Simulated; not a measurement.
Here is the system:

```xyz
2
Lattice="0.0045 2.1059 2.1059 2.1059 0.0045 2.1059 2.1059 2.1059 0.0045" Properties=species:S:1:pos:R:3 pbc="T T T"
Mg     0.0000     0.0000     0.0000
O      2.1081     2.1081     2.1081
```

Method: r2SCAN, rigid bands (plane waves, PAW, scalar-relativistic). Condition of this run: uniaxial stress along [111] of -1 GPa (compression positive) (the target of the relaxation). Cell: cell and atoms relaxed with r2SCAN, then loaded as said.

### Question
Predict the electron conductivity mass (n e² τ/σ) at 300 K, by direction if it differs.

### Answer
0.37 mₑ.

### Question
Predict the hole conductivity mass at 300 K from the diagonal of the conductivity along a cubic axis (n e² τ/σ_xx). Is it the same along and across [111]?

### Answer
2.3 mₑ from σ_xx, and the same from σ_yy and σ_zz. It isn't isotropic, though: under this tension holes are heavier along [111] than across it.

### Question
And the band gap?

### Answer
5.66 eV at this level; semilocal functionals usually fall short of the measured gap.

Rigid bands, one relaxation time for all states, no polarons. Spin-orbit coupling is left out.
